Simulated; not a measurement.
Cubic perovskite CsSnI₃ (cubic high-temperature phase) was calculated with PBE (plane waves, PAW).

Input:

Input:
```yaml
crystal:
  lattice:
    - [6.2008078054, 0.0, 0.0]
    - [0.0, 6.2008078054, 0.0]
    - [0.0, 0.0, 6.2008078054]
  atoms:
    - { symbol: Cs, position: [0.0, 0.0, 0.0] }
    - { symbol: Sn, position: [0.5, 0.5, 0.5] }
    - { symbol: I, position: [0.5, 0.0, 0.5] }
    - { symbol: I, position: [0.0, 0.5, 0.5] }
    - { symbol: I, position: [0.5, 0.5, 0.0] }
basis:
  ecutwfc: 520
  ecutrho_ratio: 4
  xc_grid: 2
kpoints:
  mp_grid: { grid: [6, 6, 6] }
hamiltonian:
  xc: pbe
  dispersion: none
  pseudopotentials: { kind: paw }
scf:
  occupations: { method: fermi_dirac, width: 0.01 }
  convergence: { dr2_threshold: 0.0000000005 }
output:
  forces: true
  stress: true
  eigenvalues: true
```

Excerpt of the program's output:

```
Crystal: 5 atoms, lattice volume = 238.421 Å³
Basis set: ecut = 520 eV, 6403 PW (Γ), exchange–correlation on 96×96×96 points (8 copies of the dense FFT grid, shifted against one another)
Bands: 45, of which v1, the nominal top of the filled ones, is band 37 counted from 1 (36 counted from 0)
Symmetry: 48 space group operations
Space group: Pm-3m (ITA 221), of the structure as read, at distance tolerance 6.2e-5 Å
k-points: 20 of 216
Functional: x = pbe(κ = 0.804, μ = 0.2195149727645171), c = pbe(β = 0.06672455060314922)
SCF iter   1: F=—  HF=-34238.464860 eV  |F-HF|=—  |Δ(HF+E_count)|=         —  Δρ=5.17e-4  dr2=5.03e-4
SCF iter   2: F=—  HF=-34238.464660 eV  |F-HF|=—  |Δ(HF+E_count)|=   1.99e-4  Δρ=4.60e-4  dr2=4.30e-4
  ...
SCF iter   7: F=—  HF=-34238.465078 eV  |F-HF|=—  |Δ(HF+E_count)|=   9.69e-8  Δρ=1.97e-6  dr2=6.53e-9
SCF iter   8: F=-34238.465078 eV  HF=-34238.465078 eV  |F-HF|=7.28e-12  |Δ(HF+E_count)|=   3.90e-9  Δρ=1.32e-7  dr2=3.80e-11
SCF 1 converged in 8 iterations: F = -34238.465078 eV  dr2 = 3.80e-11
SCF converged after 8 iterations
Free energy (F): -34238.465078 eV
Internal energy: -34238.465078 eV  (E = F + TS)
E sigma→0 (E₀):  -34238.465078 eV
Fermi energy:    5.501169 eV
--- Forces (eV/Å), atoms counted from 1 ---
  atom   1  Cs    -0.00000000     0.00000000     0.00000000
  atom   2  Sn     0.00000000     0.00000000     0.00000000
  atom   3  I      0.00000000    -0.00000000     0.00000000
  atom   4  I      0.00000000    -0.00000000     0.00000000
  atom   5  I      0.00000000    -0.00000000     0.00000000
--- Stress (GPa, compression-positive) ---
        0.692702      -0.000000       0.000000
       -0.000000       0.692702       0.000000
        0.000000       0.000000       0.692702
  P = ⅓ Tr σ = 0.6927 GPa (6.927 kbar)
```

The cell is one volume of an energy–volume scan, off the minimum.

Note: this is a single point, with nothing relaxed. The forces vanish by the cubic symmetry, so the structure can still be a saddle point above a distorted one.

Computing time: very roughly 19 core-seconds.
